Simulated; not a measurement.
System: interstitial Li in Zn(GaSe2)2 (I-4) (charge state +1). Level of theory: PBE, PAW (plane waves to 420 eV).

Cell of 56 host sites held at the relaxed PBE lattice; the Γ point alone; Fermi-Dirac width 0.01 eV, spin-restricted; finite-size errors left in. Static, classical nuclei. The charge state is imposed; whether it is stable for some Fermi level was not computed. Sites that were not tried may lie lower.

Barriers: single points on a 2×2×2 k-point mesh shifted by half a step at the bands' geometries.

Relaxed starting cell (atoms counted from 1):

```
CELL_PARAMETERS angstrom
     11.25767     0.00000     0.00000
      0.00000    11.25767     0.00000
      0.00000     0.00000    11.06723
ATOMIC_POSITIONS crystal
  Zn 0.25748 0.25259 0.99729
  Zn 0.25247 0.74896 0.00134
  Zn 0.74669 0.24478 0.99761
  Zn 0.75145 0.74835 0.00134
  Ga 0.25586 0.99449 0.25524
  Ga 0.25613 0.50242 0.24886
  Ga 0.74788 0.99494 0.24887
  Ga 0.74840 0.50268 0.25522
  Ga 0.99857 0.99528 0.99872
  Ga 0.00536 0.50191 0.99895
  Ga 0.50155 0.99775 0.00114
  Ga 0.50255 0.49961 0.00127
  Se 0.38132 0.13072 0.36939
  Se 0.38205 0.63193 0.37001
  Se 0.87331 0.12136 0.37871
  Se 0.88015 0.63231 0.36963
  Se 0.38553 0.37050 0.13439
  Se 0.38532 0.86859 0.13403
  Se 0.87503 0.37720 0.12574
  Se 0.88398 0.86933 0.13473
  Se 0.13086 0.37588 0.37876
  Se 0.12385 0.86514 0.36972
  Se 0.62270 0.36661 0.36923
  Se 0.62195 0.86546 0.37002
  Se 0.12935 0.11972 0.12529
  Se 0.11995 0.62799 0.13483
  Se 0.61839 0.12681 0.13443
  Se 0.61884 0.62866 0.13415
  Zn 0.00600 0.99323 0.50684
  Zn 0.99803 0.50414 0.50659
  Zn 0.50232 0.99823 0.50276
  Zn 0.50176 0.49915 0.50265
  Ga 0.00195 0.24877 0.75204
  Ga 0.00198 0.74848 0.75226
  Ga 0.50224 0.24868 0.75191
  Ga 0.50199 0.74869 0.75202
  Ga 0.25541 0.24538 0.50543
  Ga 0.25291 0.74817 0.50290
  Ga 0.74878 0.25207 0.50515
  Ga 0.75108 0.74920 0.50289
  Se 0.13102 0.38111 0.86834
  Se 0.13017 0.88046 0.86929
  Se 0.63007 0.38118 0.86865
  Se 0.63052 0.88058 0.86944
  Se 0.13449 0.11967 0.63592
  Se 0.13450 0.62069 0.63556
  Se 0.63399 0.12049 0.63467
  Se 0.63389 0.62022 0.63453
  Se 0.37417 0.11619 0.86839
  Se 0.37360 0.61678 0.86957
  Se 0.87293 0.11630 0.86832
  Se 0.87378 0.61664 0.86946
  Se 0.37031 0.37687 0.63483
  Se 0.37008 0.87717 0.63459
  Se 0.86955 0.37776 0.63567
  Se 0.86957 0.87653 0.63568
  Li 0.00237 0.24831 0.25227
```
Cell charge +1.

End state 1 differs by these moves (Å; atoms that move under 0.08 Å are left out):

```
atom  element     Δx     Δy     Δz
----  -------  -----  -----  -----
1          Zn  -0.07  -0.05   0.03
3          Zn   0.03   0.05   0.07
5          Ga  -0.05   0.05  -0.10
13         Se  -0.07  -0.04   0.10
15         Se   0.05   0.13  -0.13
19         Se   0.09  -0.07   0.09
21         Se  -0.11  -0.07  -0.14
22         Se   0.04   0.07   0.10
25         Se  -0.12   0.09   0.09
29         Zn  -0.18   0.11  -0.03
30         Zn   0.01  -0.05  -0.07
31         Zn   0.11  -0.03   0.01
33         Ga  -0.11   0.10   0.09
36         Ga   0.10  -0.10   0.09
37         Ga  -0.08   0.18  -0.03
38         Ga   0.02  -0.13  -0.01
45         Se  -0.14   0.17  -0.04
54         Se   0.11  -0.15  -0.03
57         Li   2.80  -2.81   2.98
```

Q: What is the computed forward and backward barriers to end state 1 (PBE, PAW)?

A: forward 1.31 eV, backward 0.59 eV; at the saddle point atom 57 has neighbours Ga at 2.56, Ga at 2.57; Se at 2.40, Se at 2.42, Se at 2.46; Zn at 2.52 Å. The saddle point's order was not checked.
